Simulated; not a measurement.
Starting geometry of a relaxation of a model of amorphous Ge$_{45}$Se$_{45}$, as a machine-learned potential (CHGNet) left it. It is a model cell: composition and starting density were chosen by hand, and all elements were melted together.

```xyz
90
Lattice="13.4614 0.0000 0.0000 0.0000 13.4614 0.0000 0.0000 0.0000 13.4614" Properties=species:S:1:pos:R:3 pbc="T T T"
Ge     7.8489     4.5908     8.4970
Ge     1.1436     3.1386     8.4267
Ge     6.4705     7.1562     6.3721
Ge    11.2532    10.0639     0.4625
Ge     1.8822     0.7235    11.0367
Ge    10.4565     7.1344     6.3699
Ge     4.4470     9.1886    12.2096
Ge     8.4237     8.4947     6.9119
Ge    11.6907     6.2605     8.8517
Ge    11.0846    12.0696    12.4829
Ge     2.4789     6.6438    12.1270
Ge    10.0882     4.2306    11.8567
Ge     9.9775     9.6542     3.4400
Ge     8.1639     9.6115     9.1092
Ge     5.8686     9.2117     3.0373
Ge     5.4608    11.5053     1.0463
Ge     8.7508     1.5603     9.0771
Ge     6.3981     3.7977     2.3137
Ge     6.9358     7.7934    13.0052
Ge    11.4192     4.1888     1.4166
Ge     4.2227     5.5963     4.8227
Ge     5.8199    11.6313     6.4386
Ge    10.8235     9.5379    10.3211
Ge     0.7696     8.4417     4.4146
Ge    11.1778     0.1725     2.2352
Ge    11.9627     7.1661     0.6907
Ge    12.5773     2.0469     1.3688
Ge     1.0772     2.8699    11.9679
Ge     2.8002    12.7163     4.6237
Ge    11.7472     2.9353     6.2243
Ge     4.2893     2.3894     7.0979
Ge     4.8217     5.8833     0.9800
Ge     2.0185     3.8049     2.2260
Ge    12.1706     8.8840     6.6068
Ge     5.5639     0.7430    12.9480
Ge     2.7909    11.2116     0.9309
Ge     0.5008    10.0678     9.6953
Ge     8.1943     2.0139    12.3162
Ge     8.6279    11.3023    11.7067
Ge     5.8534     1.4992     5.2014
Ge     3.0797     0.4908     8.0468
Ge     6.1193     7.8577    10.1886
Ge    12.1433     5.7730     3.2369
Ge    13.1066    13.4333    13.0274
Ge     9.8163     2.4811     3.9760
Se     9.8795     8.1312    13.2622
Se     4.1763     0.5775    10.3255
Se     6.5715     0.5051     7.3598
Se     6.0285    11.7734    12.0524
Se    10.4668     1.8922    11.0940
Se    11.9254    10.7730     8.2617
Se     6.8668     7.1143     2.0309
Se     9.2797     3.2259     6.2691
Se     2.3387     3.8903     6.4734
Se     2.9707     3.4739     0.0372
Se     3.1186    11.7421     7.0403
Se    12.4854     5.2729     5.6113
Se     9.4338     5.9298    10.2166
Se     5.3312    12.7011     4.1895
Se     5.7918     5.7064    12.1984
Se     6.6836     5.1791     4.9314
Se     9.4368    13.3820     0.5478
Se     2.8526     8.4122    10.4181
Se    12.3461     4.9193    12.5347
Se    12.7286     7.9969    10.6591
Se     7.5376     1.7161     3.1078
Se    12.3195    10.2514     4.5929
Se     0.9647     8.1699     6.9231
Se     8.8061    12.0620     9.3690
Se     5.6063     6.0648     8.4308
Se     0.6179     2.2710     3.3514
Se     5.7365     9.9107     8.8703
Se     8.4570    10.4339     5.4439
Se     4.1002     3.1198     3.4318
Se    10.6258     0.1718     4.5432
Se    13.3219    12.5159     1.8777
Se     0.7145     0.6457     8.6974
Se     8.9455     4.2054     0.6055
Se     1.3073     6.0168     2.7624
Se     2.1223     4.4331    10.1553
Se     2.5132    10.5783     3.3870
Se     1.4121    11.9097    11.8510
Se    12.1989     3.6087     8.6851
Se     3.3578     7.9697     0.6962
Se     7.5749    10.6461     1.9250
Se     9.9116     7.1514     3.8507
Se     4.5242     8.1847     5.3940
Se     3.7256     0.1553     1.1342
Se     6.8651     2.9097    10.1254
Se    13.4209     9.0940     0.6072
```

Level of theory: PBE, scalar-relativistic without spin-orbit coupling, PAW (unnamed code default set, large-core Se) (plane waves to 420 eV). Sampling: one k-point at (1/4, 1/4, 1/4); Fermi-Dirac width 0.05 eV; no spin polarisation. The cell may change its shape at fixed volume.

Cut-offs for bonds: Ge-Ge 2.85 Å, Ge-Se 2.84 Å, Se-Se 2.76 Å.

Task: What does the relaxation do?

Result: The energy falls by 121 meV/atom in 58 steps, and the largest force component goes from 1.32 to 0.026 eV/Å. Self-consistency was reached. Stress components of up to 1.1 GPa stay. Mean coordination at one set of cut-offs (metal atoms count anions alone where O, N, F or Cl are present): Ge 3.07 to 3.38, Se 2.40 to 2.62.

Task: Which 12 atoms move most, and how (Å, apart from the cell's own change and a common shift)?

Result: 
```csv
atom,dx,dy,dz
Se47,-0.57,-1.71,-0.40
Ge10,-1.32,1.26,-0.18
Ge14,0.94,1.13,-1.03
Ge35,-0.20,-0.49,-1.68
Se71,0.05,-0.84,-1.24
Ge23,0.09,-1.01,1.08
Se76,-1.41,-0.10,0.13
Se85,0.97,-0.08,-1.02
Ge32,0.12,0.67,1.24
Ge15,0.95,1.01,-0.02
Ge22,-0.88,-0.25,-1.04
Ge27,0.37,0.00,-1.31
```
